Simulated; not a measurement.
Step 4 of the relaxation of F interstitial in tetragonal WSi2, charge 0: positions (Å) and forces (eV/Å). Level of theory: PBE, PAW (plane waves to 420 eV). 4×4×4 shifted k-points, no spin polarisation. The relaxation began from host sites. No random moves were made, so the site's symmetry is held. Other starts of this defect can end lower.

```
55
Lattice="9.6875 0.0000 0.0000 0.0000 9.6875 0.0000 0.0000 0.0000 7.8677" Properties=species:S:1:pos:R:3:forces:R:3 pbc="T T T"
W      0.0000    -0.0925    -0.0782    0.0000   -0.2238   -0.1787
W      1.7071     1.6146     4.0120    0.2238    0.0000    0.1787
Si     0.0000    -0.2936     2.6469    0.0000    0.2929   -0.0343
Si     0.0000     0.1441     5.1934    0.0000   -1.2836   -0.0314
Si     1.9082     1.6146     1.2869   -0.2929    0.0000    0.0343
Si     1.4705     1.6146     6.6082    1.2836    0.0000    0.0314
W      0.0000     3.3217    -0.0782    0.0000    0.2238   -0.1787
W      1.6175     4.8552     3.9190    0.3407    0.2924    0.4253
Si     0.0000     3.5228     2.6469    0.0000   -0.2929   -0.0343
Si     0.0000     3.0851     5.1934    0.0000    1.2836   -0.0314
Si     1.6240     4.8057     1.2453    0.2581    0.4941    0.2577
Si     1.5957     4.8420     6.5189   -0.0001   -0.0136    0.2888
W      0.0000     6.4583    -0.0095    0.0000    0.0000    0.0117
W      1.6175     8.0615     3.9190    0.3407   -0.2924    0.4253
Si     0.0000     6.4583     2.6038    0.0000    0.0000    0.1561
Si     0.0000     6.4583     5.2611    0.0000    0.0000   -0.4154
Si     1.6240     8.1110     1.2453    0.2581   -0.4941    0.2577
Si     1.5957     8.0747     6.5189   -0.0001    0.0136    0.2888
W      3.2406    -0.0030     0.0149    0.2924   -0.3407   -0.4253
W      4.8438     1.6146     3.9433    0.0000    0.0000   -0.0117
Si     3.1911    -0.0094     2.6886    0.4941   -0.2581   -0.2577
Si     3.2274     0.0188     5.2826   -0.0136    0.0001   -0.2888
Si     4.8438     1.6146     1.3301    0.0000    0.0000   -0.1561
Si     4.8438     1.6146     6.5405    0.0000    0.0000    0.4154
W      3.2406     3.2321     0.0149    0.2924    0.3407   -0.4253
W      4.8438     4.8510     3.9364    0.0000   -0.1471    0.2552
Si     3.1911     3.2385     2.6886    0.4941    0.2581   -0.2577
Si     3.2274     3.2103     5.2826   -0.0136   -0.0001   -0.2888
Si     4.8438     4.8204     1.3068    0.0000    0.1441    0.0344
Si     4.8438     4.8756     6.5399    0.0000   -0.1832    0.3954
W      3.2364     6.4583    -0.0025   -0.1471    0.0000   -0.2552
W      4.8438     8.0657     3.9364    0.0000    0.1471    0.2552
Si     3.2058     6.4583     2.6270    0.1441    0.0000   -0.0344
Si     3.2610     6.4583     5.2616   -0.1832    0.0000   -0.3954
Si     4.8438     8.0963     1.3068    0.0000   -0.1441    0.0344
Si     4.8438     8.0411     6.5399    0.0000    0.1832    0.3954
W      6.4469    -0.0030     0.0149   -0.2924   -0.3407   -0.4253
W      7.9804     1.6146     4.0120   -0.2238    0.0000    0.1787
Si     6.4964    -0.0094     2.6886   -0.4941   -0.2581   -0.2577
Si     6.4601     0.0188     5.2826    0.0136    0.0001   -0.2888
Si     7.7793     1.6146     1.2869    0.2929    0.0000    0.0343
Si     8.2170     1.6146     6.6082   -1.2836    0.0000    0.0314
W      6.4469     3.2321     0.0149   -0.2924    0.3407   -0.4253
W      8.0700     4.8552     3.9190   -0.3407    0.2924    0.4253
Si     6.4964     3.2385     2.6886   -0.4941    0.2581   -0.2577
Si     6.4601     3.2103     5.2826    0.0136   -0.0001   -0.2888
Si     8.0636     4.8057     1.2453   -0.2581    0.4941    0.2577
Si     8.0918     4.8420     6.5189    0.0001   -0.0136    0.2888
W      6.4511     6.4583    -0.0025    0.1471    0.0000   -0.2552
W      8.0700     8.0615     3.9190   -0.3407   -0.2924    0.4253
Si     6.4817     6.4583     2.6270   -0.1441    0.0000   -0.0344
Si     6.4265     6.4583     5.2616    0.1832    0.0000   -0.3954
Si     8.0636     8.1110     1.2453   -0.2581   -0.4941    0.2577
Si     8.0918     8.0747     6.5189    0.0001    0.0136    0.2888
F      0.0000     1.6146     1.9669    0.0000    0.0000    0.0000
```

The cell's energy here lies 0.57 eV above the relaxed end, reached after 7 steps.
